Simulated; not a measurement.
Amorphous silicon nitride (Si$_{45}$N$_{60}$), 105 atoms at 2.94 g/cm³, one PBE-relaxed geometry, zone centre. Methods: PBE, scalar-relativistic without spin-orbit coupling; r2SCAN, scalar-relativistic without spin-orbit coupling. Plane waves to 420 eV (r2SCAN 500 eV). At PBE the levels at the filled edge of the gap are localised (band-tail or defect states), and the nearest spread-out levels lie 3.1 eV apart at the zone centre. The higher rungs were started with moments on some atoms, which died out.

It comes from a melt-quench run on a machine-learned potential (CHGNet), relaxed afterwards by DFT. N atoms were pushed apart under 1.9 Å during the dynamics, to hinder bonds among them. The hot cell started wider than the set density and was brought back towards it in steps. It is the lowest in DFT energy of 2 quenches. It is a model cell: composition and starting density were chosen by hand, and all elements were melted together. No dispersion term was used. Its density started from a set value of 2.94 and ended at 2.94 g/cm³. The simulated quench (nominally 600 K/ps over its main leg) is rapid and tends to freeze in more defects than a deposited or slowly cooled glass has. One small periodic cell is one sample of the glass; other quenches scatter about these values. The volume was held where the preparation left it, at a PBE pressure of -2.0 GPa (tension). Stress components on the final sampling reach 5.1 GPa.

The relaxation ran on the zone centre alone. At PBE the level gap is 2.39 eV on a 2×2×2 Γ-centred mesh, and the spacing at the zone centre alone 2.40 eV.

Task: What zone-centre spacing does r2SCAN give, roughly?

Result: 2.84 eV (+0.44 eV against PBE).

The highest filled and the lowest empty state spread over these numbers of atoms (participation numbers): PBE: 5.3 and 47.0; r2SCAN: 5.1 and 47.3.
